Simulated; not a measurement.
MgO in the rock salt type, held in plane at the (001) lattices named and relaxed along the normal at PBE; tensile side. ZnO is here also in the rock salt type, its high-pressure phase, not wurtzite. Left out are strains over 5 %, unequal in-plane strains and gaps under 0.1 eV.

Methods: PBE (plane waves to 420 eV, PAW); HSE06 with spin-orbit coupling (plane waves to 420 eV, PAW). Geometries and values that name no level are of the first. Values not marked SOC have no spin–orbit coupling; PBE gaps are too small against experiment. HSE06 ran on meshes of its own (6×6×4, 5×5×4); its edges and gaps are taken over the mesh and over extra points off it, mostly where PBE has its edges.

```json
[
 {"in-plane lattice of": "ZnO -1 %", "in-plane strain (%)": "0.7800", "HSE06+SOC gap (eV)": "6.04"},
 {"in-plane lattice of": "MgO +1 %", "in-plane strain (%)": "1.000", "HSE06+SOC gap (eV)": "6.01"},
 {"in-plane lattice of": "ZnO", "in-plane strain (%)": "1.800", "HSE06+SOC gap (eV)": "5.88"},
 {"in-plane lattice of": "ZnO +2 %", "in-plane strain (%)": "3.830", "HSE06+SOC gap (eV)": "withheld"},
 {"in-plane lattice of": "ZnO +3 %", "in-plane strain (%)": "4.850", "HSE06+SOC gap (eV)": "5.41"}
]
```

Q: Fit y = a + b x to the rows shown by least squares, with x the second column and y the third, and predict the withheld row.

A: The fit gives a = 6.162 and b = -0.155, with a root-mean-square miss of 0.002 on the rows shown. At x = 3.830 it predicts 5.57; the run gives 5.56, a miss of +0.01.
